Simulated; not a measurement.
Start of a relaxation of (Ca,Sr)Si alloy cell CaSr3Si4 (CrB type start), prepared with a machine-learned potential:

```xyz
16
Lattice="-2.3679 5.6385 -4.0374 2.3679 -5.6385 -4.0374 -7.1108 -5.6415 0.0000" Properties=species:S:1:pos:R:3 pbc="T T T"
Ca     0.0045    -4.0752    -5.0467
Ca    -2.3634     1.5633    -5.0467
Sr    -4.7415    -4.0370    -1.0093
Sr    -4.7415    -4.0370    -5.0467
Sr    -2.3316    -1.6363    -3.0280
Sr    -2.3316    -1.6363    -7.0654
Sr    -4.7860    -7.2645    -3.0280
Sr    -7.1539    -1.6260    -3.0280
Si    -0.0220    -0.6834    -5.0467
Si    -0.0220    -0.6834    -1.0093
Si    -2.3620    -6.3167    -5.0467
Si    -4.7299    -0.6781    -5.0467
Si    -2.2899    -4.9168    -3.0280
Si    -4.6578     0.7217    -3.0280
Si    -7.1788    -4.9133    -7.0654
Si    -7.1788    -4.9133    -3.0280
```

The numbers are results of PBE (plane waves to 420 eV, PAW), not measurements. Scalar-relativistic, without spin–orbit coupling. Its k-point mesh 5×5×4, Fermi–Dirac width 0.05 eV.

Held fixed: nothing of the cell; free forces relaxed under 0.03 eV/Å.

Problem. What does it relax into, and how much energy is released?

Solution. The energy falls by 0.081 eV, and the end has space group Pm, which the start had and the run cannot lower.

```xyz
16
Lattice="-2.3716 5.6361 -4.0044 2.3716 -5.6361 -4.0044 -7.1163 -5.6368 0.0000" Properties=species:S:1:pos:R:3 pbc="T T T"
Ca     0.0015    -4.1333    -5.0055
Ca    -2.3702     1.5029    -5.0055
Sr    -4.7427    -4.0461    -1.0011
Sr    -4.7427    -4.0461    -5.0055
Sr    -2.3487    -1.6009    -3.0033
Sr    -2.3487    -1.6009    -7.0076
Sr    -4.7733    -7.2162    -3.0033
Sr    -7.1449    -1.5801    -3.0033
Si    -0.0256    -0.7182    -5.0055
Si    -0.0256    -0.7182    -1.0011
Si    -2.3531    -6.3377    -5.0055
Si    -4.7247    -0.7016    -5.0055
Si    -2.3106    -4.8832    -3.0033
Si    -4.6822     0.7529    -3.0033
Si    -7.1694    -4.8838    -7.0076
Si    -7.1694    -4.8838    -3.0033
```
